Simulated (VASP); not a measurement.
SrTe: stress against strain

SrTe (rock salt, Fm-3m, 36.176 Å³/atom and stress up to 0.01 GPa in the relaxed cell, cube axes along x, y and z) under a strain ε along a cube axis (axis z), the other axes held. PBEsol in VASP (plane waves, PAW), 480 eV, 8×8×8 Γ-centred mesh, Gaussian smearing 0.05 eV; ions are relaxed, or left where forces stay under 0.02 eV/Å, within the symmetry of each cell. Stress is positive for a compressed cell.

Here s stands for strain and y for stress zz.

| strain (%) | stress zz (GPa) |
|---|---|
| -3.00 | ? |
| -1.50 | 1.43 |
| -1.00 | 0.93 |
| -0.50 | 0.45 |
| 0.00 | 0.00 |
| 0.50 | -0.41 |
| 1.00 | -0.80 |
| 1.50 | -1.17 |

The 7 complete rows are fitted with a straight line, y against s. Means: s 0, y 0.061. About the means, the sum of products is -6.0600 and the sum of squares of s is 7.0000; the slope is their ratio. Least squares gives y = 0.061 - 0.8657·s. Residuals (row less fit): 0.070, 0.003, -0.044, -0.061, -0.038, 0.005, 0.068; standard error 0.058 (degrees of freedom: 5). The slope gives the elastic constant C11 = 87 ± 2 GPa (± standard error of the fit, which holds the terms cut off).

What does the fit predict for y at s = -3.00, and how far is the calculated value from it?

y = 0.061 - 0.8657 × (-3.0) = 2.658 GPa. The calculation gives 3.15 GPa, 0.492 GPa above the prediction (11.4 % of the range of y in the table). The row lies outside the fitted rows, so this is an extrapolation. From the scatter of the fitted rows alone, a prediction at this place has a standard error of 0.090 GPa, so the miss is 5.5 times that.

A polynomial of degree 2 through the 12 other runs of the series gives 3.12 there, so most of the miss is curvature that the fit leaves out. Spin-orbit coupling is left out, which can shift these values for the heavy elements here. Rows are the converged runs of the series near zero and its far end, less any whose ions stayed unrelaxed beside relaxed ones; series whose fitted rows scatter by over a few per cent of the range, as at a crossing or softening among them, aren't shown in this form. Most that stay on the fit to the last digits aren't either.
